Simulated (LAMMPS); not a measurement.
Size series of Si (diamond structure), shape wire, axis or normal [110]: energies at 0 K of the shapes as cut and relaxed, without annealing.

Computed with classical MD, pair style tersoff, file SiC_1994.tersoff (LAMMPS).

```
atoms  energy above bulk
-----  -----------------
136        0.701 eV/atom
472        0.404 eV/atom
1048       0.274 eV/atom
```

Caution (row 136): the potential energy dips on heating as the particle rearranges, so no melting point is read from it.
